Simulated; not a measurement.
Start of a relaxation of bcc V (1 1 1) on zinc-blende CuI (1 1 1) (film strained to the substrate, started from cuts of the bulks and a machine-learned relaxation; slabs Cu4I4 and V12, which can lie off the formulas), prepared with a machine-learned potential:…

```yaml
crystal:
  lattice:
    - [4.29921, 0.00000, 0.01145]
    - [-2.14960, 3.72322, 0.12684]
    - [-0.27417, 2.30199, 24.97431]
  atoms:
    - { symbol: Cu, position: [0.70229, 0.39792, 0.14182] }
    - { symbol: Cu, position: [0.99255, 0.93181, 0.27946] }
    - { symbol: Cu, position: [0.25425, 0.46054, 0.41995] }
    - { symbol: Cu, position: [0.36113, 0.84307, 0.55745] }
    - { symbol: I, position: [0.73683, 0.52667, 0.03237] }
    - { symbol: I, position: [0.02243, 0.03955, 0.17307] }
    - { symbol: I, position: [0.31030, 0.56691, 0.31533] }
    - { symbol: I, position: [0.57517, 0.09923, 0.45402] }
    - { symbol: V, position: [0.00651, 0.12541, 0.61984] }
    - { symbol: V, position: [0.68209, 0.48062, 0.59305] }
    - { symbol: V, position: [0.64682, 0.39841, 0.68944] }
    - { symbol: V, position: [0.32584, 0.76049, 0.65644] }
    - { symbol: V, position: [0.28895, 0.67328, 0.75709] }
    - { symbol: V, position: [0.96821, 0.03665, 0.72242] }
    - { symbol: V, position: [0.93254, 0.94958, 0.82451] }
    - { symbol: V, position: [0.61054, 0.31076, 0.79132] }
    - { symbol: V, position: [0.57507, 0.22411, 0.89377] }
    - { symbol: V, position: [0.25400, 0.58693, 0.85935] }
    - { symbol: V, position: [0.22011, 0.50517, 0.95811] }
    - { symbol: V, position: [0.89698, 0.86402, 0.92567] }
```

Level of theory: PBE (plane waves to 420 eV, PAW). Spin–orbit coupling is left out; the runs are not spin-polarised. Its k-point mesh 8×8×1, Fermi–Dirac width 0.05 eV.

Held fixed: cell quantities a, b, gamma; free forces relaxed under 0.04 eV/Å.

Task: What does it relax into, and how much energy is released?

Result: The energy falls by 0.226 eV, and the end has space group P1.

```yaml
crystal:
  lattice:
    - [4.29912, -0.00095, 0.02955]
    - [-2.15016, 3.71718, 0.24224]
    - [-0.17025, 3.12332, 25.24037]
  atoms:
    - { symbol: Cu, position: [0.72117, 0.49576, 0.13707] }
    - { symbol: Cu, position: [0.95487, 0.96297, 0.27671] }
    - { symbol: Cu, position: [0.19800, 0.44904, 0.41700] }
    - { symbol: Cu, position: [0.43791, 0.92804, 0.55889] }
    - { symbol: I, position: [0.71203, 0.47778, 0.03232] }
    - { symbol: I, position: [0.02941, 0.11212, 0.17077] }
    - { symbol: I, position: [0.26564, 0.58420, 0.31130] }
    - { symbol: I, position: [0.50833, 0.06959, 0.45215] }
    - { symbol: V, position: [0.06010, 0.17258, 0.62516] }
    - { symbol: V, position: [0.74459, 0.54155, 0.59898] }
    - { symbol: V, position: [0.68299, 0.41838, 0.69184] }
    - { symbol: V, position: [0.37286, 0.79808, 0.65618] }
    - { symbol: V, position: [0.30513, 0.66259, 0.75996] }
    - { symbol: V, position: [0.99508, 0.04250, 0.72476] }
    - { symbol: V, position: [0.92821, 0.90912, 0.82414] }
    - { symbol: V, position: [0.61658, 0.28560, 0.79238] }
    - { symbol: V, position: [0.54630, 0.14559, 0.89503] }
    - { symbol: V, position: [0.23702, 0.52678, 0.86116] }
    - { symbol: V, position: [0.18254, 0.41810, 0.95463] }
    - { symbol: V, position: [0.86387, 0.78077, 0.92405] }
```
